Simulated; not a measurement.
# Several settings converged on Hf (P-3m1, 2 atoms in the cell)

```yaml
crystal:
  lattice:
    - [1.60298, -2.77643, 0.00000]
    - [1.60298, 2.77643, 0.00000]
    - [0.00000, 0.00000, 5.07525]
  atoms:
    - { symbol: Hf, position: [0.33333, 0.66667, 0.25985] }
    - { symbol: Hf, position: [0.66667, 0.33333, 0.75000] }
```

Base method: PBE, PAW files (plane waves).

Base settings: basis.ecutwfc = 420 eV; kpoints.mp_grid.grid = 12 12 7; hamiltonian.xc = pbe; hamiltonian.pseudopotentials = {kind: paw} (the program's default PAW files); scf.occupations.method = fermi_dirac; scf.occupations.width = 0.1 eV.

The count of work is k-points × plane waves × bands × iterations; it is no time. 

**The width of Fermi-Dirac smearing**

In this ladder: kpoints.mp_grid.grid = 20 20 12.

Narrow widths need finer meshes than wide ones, so the last steps can hold mesh noise.

Only quantities that move along the ladder and can be compared are tabulated; pressure and forces are left out, as mesh noise rules them at narrow widths.

| scf.occupations.width | free energy less the last step's (meV/atom) | energy extrapolated to zero width less the last step's (meV/atom) |
|---|---|---|
| 1 eV | -1832.64 | -104.00 |
| 0.5 eV | -454.61 | 28.58 |
| 0.3 eV | -145.95 | 18.72 |
| 0.2 eV | -56.55 | 7.57 |
| 0.1 eV | -9.88 | 1.01 |
| 0.05 eV | 0.00 | 0.00 |

Widest scf.occupations.width that holds the free energy within 5 meV/atom: not settled: the last two steps still differ by 9.9 meV/atom, over half the tolerance, so the ladder does not show it.

Widest scf.occupations.width that holds the energy extrapolated to zero width within 2 meV/atom: not settled: the last two steps still differ by 1.0 meV/atom, over half the tolerance, so the ladder does not show it.

The extrapolation to zero width removes most of the smearing's effect on the energy.

**The width of Methfessel-Paxton smearing**

In this ladder: kpoints.mp_grid.grid = 20 20 12; scf.occupations.method = methfessel_paxton.

Narrow widths need finer meshes than wide ones, so the last steps can hold mesh noise.

Only quantities that move along the ladder and can be compared are tabulated; pressure and forces are left out, as mesh noise rules them at narrow widths.

| scf.occupations.width | free energy less the last step's (meV/atom) |
|---|---|
| 1 eV | 34.93 |
| 0.5 eV | 8.24 |
| 0.3 eV | 2.23 |
| 0.2 eV | 0.78 |
| 0.1 eV | 0.15 |
| 0.05 eV | 0.00 |

Widest scf.occupations.width that holds the free energy within 1 meV/atom of the last step, with all finer ones: 0.2 eV; the step before is off by 2.2 meV/atom.

**The mesh under tetrahedron occupations**

In this ladder: scf.occupations.method = tetrahedron; scf.occupations.width = default.

Only quantities that move along the ladder and can be compared are tabulated.

| kpoints.mp_grid.grid | free energy less the last step's (meV/atom) | pressure (GPa) | largest difference of a force vector from the last step's (eV/Å) | count of work / last |
|---|---|---|---|---|
| 5 5 3 | -3.74 | -0.70 | 0.029 | 0.012 |
| 6 6 4 | 8.77 | -0.36 | 0.015 | 0.024 |
| 8 8 4 | -2.32 | -0.32 | 0.005 | 0.034 |
| 9 9 5 | 0.50 | -0.19 | 0.011 | 0.049 |
| 12 12 7 | 0.63 | -0.19 | 0.005 | 0.11 |
| 14 14 8 | 0.23 | -0.16 | 0.010 | 0.16 |
| 18 18 10 | 0.03 | -0.16 | 0.006 | 0.32 |
| 22 22 12 | -0.02 | -0.16 | 0.002 | 0.55 |
| 27 27 15 | 0.00 | -0.16 | 0.000 | 1.0 |

Coarsest kpoints.mp_grid.grid that holds the pressure within 0.5 GPa of the last step, with all finer ones: 6 6 4, at 0.024 of the last step's count of work; the step before is off by 0.54 GPa.

Coarsest kpoints.mp_grid.grid that holds the forces within 0.02 eV/Å of the last step, with all finer ones: 6 6 4, at 0.024 of the last step's count of work; the step before is off by 0.029 eV/Å.

Coarsest kpoints.mp_grid.grid that holds the free energy within 2 meV/atom of the last step, with all finer ones: 9 9 5, at 0.049 of the last step's count of work; the step before is off by 2.3 meV/atom.

On the base run: the starting cell has typed, rounded lattice constants, without a prior relaxation at this level. Its lattice was rescaled by up to half a per cent. One atom was moved a little off its site on purpose. The program's pressure includes its estimate of the finite-basis (Pulay) stress.

Left out of this page: 4 runs of the series outside the window shown, repeating another row's setting, or not comparable.

Keys are those of the program.
